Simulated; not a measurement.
```
InP
1.0
    4.17472     0.00000     0.00000
   -2.08736     3.61542     0.00000
    2.08736    -1.20514     3.40865
In P
1 1
Cartesian
  0.00000   0.00000   0.00000
  0.00000   2.41028   0.85216
```

Space group of this cell: F-43m, zinc blende. The cell is taken as given.

Calculation: r2SCAN (plane waves, PAW).

The current runs along the normal of the first two printed vectors; no spin-orbit coupling. Scaled by the factor s: both lengths across the current (ions clamped). Meshes 10×10×10 and 12×12 across the current in all rows.

```tsv
s	mean pressure (GPa)	band gap (eV)
0.98	3.2	1.24
1.00	0.1	1.04
1.02	-2.3	?
```

Task: Take the slope of the band gap against ln s from the two given rows, extrapolate to s = 1.02, and say what the run there gives.

Result: Slope = (1.24 − 1.04) / ln 0.98 = -9.90 eV. The line gives 1.04 + (-9.90) × ln 1.02 = 0.84 eV. The run gives 0.77 eV, 0.07 eV under the line, about a third of the predicted step.
